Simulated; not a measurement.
We look at the energy of the reaction as written. Reaction: 2 Br (Cmce) + 2 Y (hcp) + O2 (gas) → cell A. Negative: the products are lower in energy.

Cell A: a slab of YBrO (P4/nmm) cut along (001), 6 atoms, square cell of 3.83 Å (14.7 Å²), symmetry P4/nmm, 5.6 Å thick under 15 Å of vacuum, in-plane vectors held at the crystal's; planes from bottom to top: Br | Y | O2 | Y | Br; all atoms within 0.5 Å of the crystal's sites, so no reconstruction; the host is a cell from a database of computed structures that this text hasn't matched to a measured one; spin state with PBE: run without spin, k-point mesh 8×8×1.
```
CELL_PARAMETERS angstrom
      3.83156     0.00000     0.00000
      0.00000     3.83156     0.00000
      0.00000     0.00000    20.64502
ATOMIC_POSITIONS crystal
  Y  0.50000 0.00000 0.55482
  Y  0.00000 0.50000 0.44518
  Br 0.50000 0.00000 0.36427
  Br 0.00000 0.50000 0.63573
  O  0.00000 0.00000 0.50000
  O  0.50000 0.50000 0.50000
```

Reference: Br (Cmce), 4 atoms in the cell, k-point mesh 10×10×4 on the run's own vectors. Conventional cell: a = 6.9814 Å, b = 4.1470 Å, c = 8.5786 Å, α = β = γ = 90.00°.

Reference: Y (hcp, P6₃/mmc), 2 atoms in the cell, k-point mesh 24×24×10 on the run's own vectors. Conventional cell: a = 3.601 Å, b = 3.601 Å, c = 5.623 Å, α = 90.00°, β = 90.00°, γ = 120.00°.

Reference: an isolated O2 molecule (triplet) in a box of 11 × 11 × 13 Å.

Computed with an electronic-structure code (plane waves, PAW), the program's default PAW set, cutoff 500 eV. The structures are at rest with PBE+D3(BJ), within the held lattices; other levels are single points on them. Neutral cells; Fermi-Dirac smearing of at most 0.10 eV in the solids, energies taken to zero width. The lattices are those relaxed with PBE+D3(BJ), so at other levels the solids can be strained, which adds to the spread. A dispersion term (D3(BJ), or D4 for r2SCAN) was computed beside these levels and is taken off wherever the name lacks it. No zero-point or thermal terms. Cells are local rest points, mostly with their start's symmetry. Values are for these cell sizes.

### Question
What is the computed value (r2SCAN)?

### Answer
-19.45 eV, for 2 Br (Cmce) + 2 Y (hcp) + O2 (gas) → cell A.

### Question
How does the value move when the D4 dispersion term is added to r2SCAN?

### Answer
| Level | value (eV) | less r2SCAN |
|---|---|---|
| r2SCAN+D4 | -19.50 | -0.05 |

The dispersion term lowers the value by 0.05 eV, from -19.45 (r2SCAN) to -19.50 (r2SCAN+D4). Both rows use the same functional, so this says nothing of the spread between functionals.

The program is an electronic-structure code.
